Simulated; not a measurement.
Base system: ZnCu$_{2}$GeS$_{4}$ (space group I-4, No. 82; a = 5.267 Å, c = 10.485 Å).

Now apply this change: every lattice vector is shortened by 5.75 %; the atoms relax in the strained cell.

Levels (PAW, earlier PAW set): PBEsol (420 eV, scalar-relativistic without spin-orbit coupling); HSE06 (420 eV, no spin-orbit coupling); PBEsol+SOC (420 eV, noncollinear with spin-orbit coupling).

One geometry, relaxed with PBEsol, under each level:

The valence-band top lists the three highest levels at Γ (Kramers pairs under SOC), from the VBM.

```tsv
level	band gap	lowest conduction level above the VBM at special points	valence-band top at Γ	hole mass	pressure
PBEsol	1.29 eV	X 1.29 eV; Γ 1.41 eV; G 1.59 eV	0.00, -0.05, -0.05 eV	0.22 mₑ along c, 0.57 mₑ across (at Γ)	232.9 kbar
HSE06	2.46 eV	X 2.46 eV; Γ 2.65 eV; G 2.77 eV	–	–	–
PBEsol+SOC	1.29 eV	X 1.29 eV; Γ 1.41 eV; G 1.59 eV; R 1.59 eV	0.00, -0.05, -0.06 eV	0.22 mₑ along c, 0.57 mₑ across (at Γ)	232.7 kbar
```

Single points use the geometry relaxed with PBEsol. HSE06 was sampled on its mesh, a few special points and the semilocal edge points, so its gap is an upper bound. Differences between runs with and without spin-orbit coupling are approximate. Masses are band curvatures over ±0.01 Å⁻¹ around the edge. No phonon test of stability was made. The runs without spin-orbit coupling are not spin-polarised.
